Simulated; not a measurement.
The parent structure is BiOF (space group P4/nmm, No. 129).

```xyz
6
Lattice="3.7367 0.0000 0.0000 0.0000 3.7367 0.0000 0.0000 0.0000 6.1627" Properties=species:S:1:pos:R:3 pbc="T T T"
Bi     0.0000     1.8683     4.8676
Bi     1.8683     0.0000     1.2952
O      0.0000     0.0000     0.0000
O      1.8683     1.8683     0.0000
F      1.8683     0.0000     4.0024
F      0.0000     1.8683     2.1604
```

Cartesian axes are those of the cell as printed.

All numbers come from PBEsol (PAW, scalar-relativistic without spin-orbit coupling).

For the base:

The band gap is 3.17 eV and the electron mass comes out as 0.89 mₑ along k, 0.41 mₑ across (at Z).

It is then changed as follows: uniaxial stress, 0.5 GPa tension along x; all other stress components relax to zero.

### Question
Predict the new energy relative to the base.

### Answer
The energy is nearly the same.

### Question
Predict the new band gap.

### Answer
The band gap shrinks by 0.03 eV (3.17 eV → 3.14 eV).

### Question
What does the calculation give for the electron mass after the change?

### Answer
The electron mass becomes 0.87 mₑ along k, 0.41 mₑ across (at Z) (base: 0.89 mₑ along k, 0.41 mₑ across (at Z)).

With Bi present, leaving out spin-orbit coupling can change the band edges. Load acts through the strain it causes; cell and atoms are relaxed under it. Masses are band curvatures over ±0.01 Å⁻¹ around the edge. Along k means along the line from Γ to the band edge. Stability under load was not tested beyond the relaxation.
